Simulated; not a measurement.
System: HgI2 (P4₂/nmc, No. 137, 24 atoms in the cell; start mp-568742). Method: HSE06 (PAW).

Run with plane-wave cutoff 500 eV, 4×4×2 k mesh (along the axes of the cell as run), gaussian smearing 0.02 eV, scalar-relativistic PAW data made under PBE.

Cell (relaxed with r²SCAN):

```yaml
crystal:
  lattice:
    - [8.99585, 0.00000, 0.00000]
    - [0.00000, 8.99585, 0.00000]
    - [0.00000, 0.00000, 12.80604]
  atoms:
    - { symbol: Hg, position: [0.25084, 0.50000, 0.87773] }
    - { symbol: Hg, position: [0.00000, 0.75084, 0.37773] }
    - { symbol: Hg, position: [0.74916, 0.50000, 0.87773] }
    - { symbol: Hg, position: [0.00000, 0.24916, 0.37773] }
    - { symbol: Hg, position: [0.75084, 0.00000, 0.62227] }
    - { symbol: Hg, position: [0.50000, 0.74916, 0.12227] }
    - { symbol: Hg, position: [0.24916, 0.00000, 0.62227] }
    - { symbol: Hg, position: [0.50000, 0.25084, 0.12227] }
    - { symbol: I, position: [0.00000, 0.00000, 0.75771] }
    - { symbol: I, position: [0.50000, 0.50000, 0.25771] }
    - { symbol: I, position: [0.50000, 0.50000, 0.74229] }
    - { symbol: I, position: [0.00000, 0.00000, 0.24229] }
    - { symbol: I, position: [0.50000, 0.00000, 0.25744] }
    - { symbol: I, position: [0.50000, 0.00000, 0.75744] }
    - { symbol: I, position: [0.00000, 0.50000, 0.24256] }
    - { symbol: I, position: [0.00000, 0.50000, 0.74256] }
    - { symbol: I, position: [0.23824, 0.76176, 0.00000] }
    - { symbol: I, position: [0.73824, 0.73824, 0.50000] }
    - { symbol: I, position: [0.76176, 0.23824, 0.00000] }
    - { symbol: I, position: [0.26176, 0.26176, 0.50000] }
    - { symbol: I, position: [0.26176, 0.73824, 0.50000] }
    - { symbol: I, position: [0.76176, 0.76176, 0.00000] }
    - { symbol: I, position: [0.73824, 0.26176, 0.50000] }
    - { symbol: I, position: [0.23824, 0.23824, 0.00000] }
```

**Question.** Predict the band gap.

**Answer.** 
- band gap: 2.28 eV (on the SCF k mesh)

Note: cell and atoms aren't relaxed at this level (largest force component 0.11 eV/Å).

Spin–orbit coupling is not included; with these elements it can move the gap by several tenths of an eV or more.

Computed values are for the static lattice.

A start named mp-… is a Materials Project structure, which need not be a measured phase.

The program is a quantum-chemistry and plane-wave code.
